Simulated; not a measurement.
Relaxation of the outer planes of the (211) surface of rock-salt HfC in its 1x1 cell (cut with top plane C + Hf, bottom plane C + Hf), outermost plane spacing 0.95 Å in the ideal cut.

These are PBE (plane waves to 420 eV, PAW) values and carry that method's errors.

Slab: 24 atoms, C12Hf12, 10.4 Å thick at the start (thin: gaps and levels are the slab's own); k 11x5x1, smearing 0.1 eV, dipole-corrected; all atoms relaxed; held to the start's symmetry, so lower structures may exist; no spin, no spin-orbit, no U.

```csv
plane,atoms,bulk spacing to the next (Å),relaxed spacing (Å),change (%),rumpling (Å)
1,Hf + C,0.949,(withheld),(withheld),(withheld)
2,Hf + C,0.949,0.897,-5.5,0.10 (C outermost)
```

Q: Some entries are withheld; supply them.

A: 
- 1, relaxed spacing (Å): 0.748
- 1, change (%): -21.2
- 1, rumpling (Å): 0.03 (Hf outermost)
